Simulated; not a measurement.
Rh, response to strain

Base system: Rh in the fcc (Cu type) structure (space group Fm-3m, No. 225; relaxed with 0.1 eV smearing).

```yaml
crystal:
  lattice:
    - [0.00000, 1.89079, 1.89079]
    - [1.89079, 0.00000, 1.89079]
    - [1.89079, 1.89079, 0.00000]
  atoms:
    - { symbol: Rh, position: [0.00000, 0.00000, 0.00000] }
```

Cartesian axes are those of the cell as printed.

Strains are applied to the cell and any free atomic positions relax; under biaxial strain the out-of-plane vector relaxes too.

Level of theory: PBEsol/PAW, no SOC.

Candidates:
(a) biaxial strain −0.83 %, plane normal [111], relaxed out of plane
(b) biaxial strain +1.25 %, plane normal [111], relaxed out of plane
(c) biaxial strain +2.08 %, plane normal [111], relaxed out of plane
(d) biaxial strain +0.83 %, plane normal [111], relaxed out of plane
(e) biaxial strain −0.42 %, plane normal [111], relaxed out of plane

Notes on the quantities. in-plane stress: mean in-plane stress (compression positive).

Problem. Order them by in-plane stress, lowest first.

Solution. (c) biaxial strain +2.08 %, plane normal [111], relaxed out of plane (-11.7 GPa), (b) biaxial strain +1.25 %, plane normal [111], relaxed out of plane (-7.4 GPa), (d) biaxial strain +0.83 %, plane normal [111], relaxed out of plane (-5.1 GPa), (e) biaxial strain −0.42 %, plane normal [111], relaxed out of plane (+2.8 GPa), (a) biaxial strain −0.83 %, plane normal [111], relaxed out of plane (+5.6 GPa)

Stability against distortions was not tested. All final runs are without spin polarisation. Rh lies near a magnetic instability that expansion can trigger; it was not tested.
